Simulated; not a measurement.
Consider a (110) superlattice of 2 layers of MgTe and 6 of AgI (both in the zinc blende type), in-plane lattice that of InSb; the cell holds Mg2Te2Ag6I6 (MgTe and AgI held in this type, which need not be the stable form); the substrate's cell, relaxed on its own mesh, departs from cubic by 0.3 %.

Calculation: PBE (plane waves to 420 eV, PAW). Scalar-relativistic, without spin–orbit coupling; with elements this heavy it can move edges by tenths of an eV. Its k-point mesh 5×4×2, Fermi–Dirac width 0.01 eV.

Q: Predict its period and gap.

A: 
- period: 18.54 Å
- in-plane lattice vector: 4.696 Å
- strain of bulk MgTe held on this lattice, in plane and along the normal: +2.02 and +1.76 %, then -1.57 %
- PBE gap of the superlattice over the mesh and listed points off it: 1.52 eV
